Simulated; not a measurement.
## Nearest metal–S distance (Å) in related cells

A. SnS (Pnma)
B. PbS (rock salt, Fm-3m)

Computed with an electronic-structure code (plane waves, PAW), the program's default PAW set. Each column's cells are at rest at that level. Cells are local rest points, mostly with their start's symmetry. Mean over the atoms of the rarer kind, with the range where they differ.

| cell | PBE+D3(BJ) | r2SCAN+D4 (own geometry) |
|---|---|---|
| A | 2.643 | 2.631 |
| B | 2.967 | 2.975 |

With PBE+D3(BJ) the value of B exceeds that of A by 0.324 Å. With r2SCAN+D4 (own geometry) the value of B exceeds that of A by 0.344 Å.

The program is a first-principles code.
